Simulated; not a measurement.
# Response to strain in MgSe

Start from MgSe in the rock salt structure (space group Fm-3m, No. 225; a = 5.4724 Å). Axes: x, y, z lie along the cube axes.

Strains are applied to the cell and any free atomic positions relax.

The values are results of plane-wave PAW DFT at the r2SCAN level (unnamed code 500 eV), scalar-relativistic without spin-orbit coupling, not measurements.

Notes on the quantities. pressure: mean of the normal stresses, compression positive.

| change | smallest direct gap | volume per atom | pressure |
|---|---|---|---|
| base | 3.44 eV | 20.48 Å³ | -0.1 kbar |
| uniaxial strain ε_zz = −3.00 % | 3.61 eV | 19.87 Å³ | 22.7 kbar |
| uniaxial strain ε_zz = −2.50 % | ___ | 19.97 Å³ | ___ |
| uniaxial strain ε_zz = −2.00 % | 3.55 eV | 20.08 Å³ | 14.4 kbar |
| uniaxial strain ε_zz = −1.50 % | 3.52 eV | 20.18 Å³ | 10.5 kbar |
| uniaxial strain ε_zz = −1.00 % | 3.49 eV | 20.28 Å³ | 6.8 kbar |
| uniaxial strain ε_zz = −0.50 % | 3.47 eV | 20.38 Å³ | 3.3 kbar |

### Question
What belongs in the blanks?

### Answer

- uniaxial strain ε_zz = −2.50 %, smallest direct gap: 3.58 eV
- uniaxial strain ε_zz = −2.50 %, pressure: 18.5 kbar

Stability against distortions was not tested.
